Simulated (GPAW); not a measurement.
## Several settings converged on Ge (Fd-3m, 2 atoms in the cell)

```yaml
crystal:
  lattice:
    - [0.00000, 2.84314, 2.84314]
    - [2.84314, 0.00000, 2.84314]
    - [2.84314, 2.84314, 0.00000]
  atoms:
    - { symbol: Ge, position: [0.00000, 0.00000, 0.00000] }
    - { symbol: Ge, position: [0.25000, 0.25000, 0.25000] }
```

Base method: PBE, GPAW PAW datasets PBE (gpaw-data 1.0.1) (plane waves; GPAW 25.7.0).

Base settings: mode = pw; ecut = 600 eV; xc = PBE; kpts = 8 8 8; mesh shift (steps) = 0 0 0; occupations.name = fermi-dirac; occupations.width = 0.01 eV; nbands = -4; convergence.forces = 0.001 eV/Å; convergence.bands = -2.

Core times come from one kind of shared machine, to one figure; runs under 30 s give none.

**Zone-centre phonons against the SCF threshold**

In this ladder: nbands = -6; convergence.forces = default; convergence.bands = default; symmetry.symmorphic = default; symmetry.tolerance = default; symmetry.point_group = false; displacement = 0.02 Å. Moved along: convergence.density, convergence.eigenstates.

The mesh stays at the base's, so the ladder's end is converged at best in this setting alone.

Frequencies are those of the unrelaxed cell, without the LO-TO term of polar crystals.

Only quantities that move along the ladder and can be compared are tabulated.

```csv
convergence.energy,highest zone-centre frequency (cm⁻¹),core time / last (rough)
0.0001 eV/electron,289.0,0.2
1e-06 eV/electron,285.6,0.2
1e-08 eV/electron,285.4,0.3
1e-12 eV/electron,285.3,1
```

Coarsest convergence.energy that holds the highest zone-centre frequency within 1 cm⁻¹ of the last step, with all finer ones: 1e-06 eV/electron, at about 0.2 of the last step's time; the step before is off by 3.7 cm⁻¹.

**The force threshold of a relaxation**

On Ge (R-3m, 2 atoms in the cell): one atom moved by 0.15 angstrom.

In this ladder: convergence.density = 1e-05 e/electron; optimizer = LBFGS.

The mesh stays at the base's, so the ladder's end is converged at best in this setting alone.

Only quantities that move along the ladder and can be compared are tabulated.

| fmax | free energy less the last step's (meV/atom) | largest force left (eV/Å) | relaxation steps |
|---|---|---|---|
| 0.2 eV/Å | 0.57 | 0.1646 | 2 |
| 0.05 eV/Å | 0.01 | 0.0198 | 3 |
| 0.02 eV/Å | 0.01 | 0.0198 | 3 |
| 0.005 eV/Å | 0.00 | 0.0047 | 4 |
| 0.001 eV/Å | 0.00 | 0.0004 | 5 |

Coarsest fmax that holds the free energy within 0.05 meV/atom of the last step, with all finer ones: 0.05 eV/Å; the step before is off by 0.57 meV/atom.

Coarsest fmax that holds the largest force left within 0.01 eV/Å of the last step, with all finer ones: 0.005 eV/Å; the step before is off by 0.019 eV/Å.

**The size of a vacancy's supercell**

On Ge (Fd-3m, 4 atoms in the cell), and larger cells.

In this ladder: convergence.bands = default.

Steps: 2 x 1 x 1 supercell, one Ge atom taken out, nothing relaxed; 2 x 2 x 1 supercell, one Ge atom taken out, nothing relaxed; and so on, with the mesh thinned in proportion.

Only quantities that move along the ladder and can be compared are tabulated.

```csv
atoms,unrelaxed vacancy energy (eV)
4,1.859
8,2.033
16,2.119
```

Smallest size that holds the unrelaxed vacancy energy within 0.1 eV: not settled: the last two steps still differ by 0.086 eV, over half the tolerance, so the ladder does not show it.

On the base run: the starting cell has typed, rounded lattice constants, without a prior relaxation at this level. Its lattice was rescaled by up to half a per cent.

Left out of this page: 1 run of the series outside the window shown, repeating another row's setting, or not comparable.
